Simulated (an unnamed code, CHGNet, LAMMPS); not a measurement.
Ladder of methods for the equilibrium lattice constant a of L1₀ (CuAu-type) CuAu, in the two-atom primitive tetragonal cell

Reference value: 2.8 Å (measured, temperature not stated, no zero-point or thermal correction; as tabulated in Nepal et al. (2019), arXiv:1905.09348).

| level (code) | value (Å) | difference (%) |
|---|---|---|
| Lennard-Jones jacobson2022 (LAMMPS) | 2.826 | +0.93 |
| CHGNet 0.3.0 | 2.918 | +4.21 |
| LDA (unnamed code) | 2.787 | -0.46 |
| PBE (unnamed code) | 2.863 | +2.25 |
| PBE+SOC (unnamed code) | 2.845 | +1.61 |
| PBE-D4 (unnamed code) | 2.832 | +1.14 |
| rVV10 (unnamed code) | 2.932 | +4.71 |
| r²SCAN (unnamed code) | 2.847 | +1.68 |
| r²SCAN+SOC (unnamed code) | 2.827 | +0.96 |
| B3LYP (VWN-RPA form) (unnamed code) | 2.963 | +5.82 |
| PBE0 (unnamed code) | 2.902 | +3.64 |
| r²SCANh (unnamed code) | 2.889 | +3.18 |

Leaving aside Lennard-Jones jacobson2022 (doubt noted below): The reference's temperature isn't stated, so close values are not ranked against it. Off by more than 1.25 %, or 1.75 % on the side where a correction would as a rule narrow the miss (bounds picked here): B3LYP (VWN-RPA form) (+5.82 %), rVV10 (+4.71 %), CHGNet 0.3.0 (+4.21 %), PBE0 (+3.64 %), r²SCANh (+3.18 %), PBE (+2.25 %), r²SCAN (+1.68 %), PBE+SOC (+1.61 %).

The measured value isn't corrected to a static lattice, so vibrations enter the comparison.  Density-functional levels without +SOC have no spin–orbit coupling. Lennard-Jones jacobson2022: the pair parameters belong to the elements and are mixed by rule. B3LYP (VWN-RPA form), PBE0, r²SCANh: the run has no spin polarisation, so it can have missed a magnetic state. Cutoffs and k meshes differ between the levels. The unnamed code's density-functional and Hartree–Fock values are scalar-relativistic unless marked +SOC, with PAW data made under PBE.

Empirical potentials (Lennard-Jones jacobson2022) are fitted to chosen data: where that held the value shown, agreement is built in, and what lay outside the fit can be far off. Machine-learned potentials (CHGNet 0.3.0) are trained on DFT data: a solid inside that data is no test of them.

Differences are worked out from the printed values.

The unnamed code is a first-principles code.
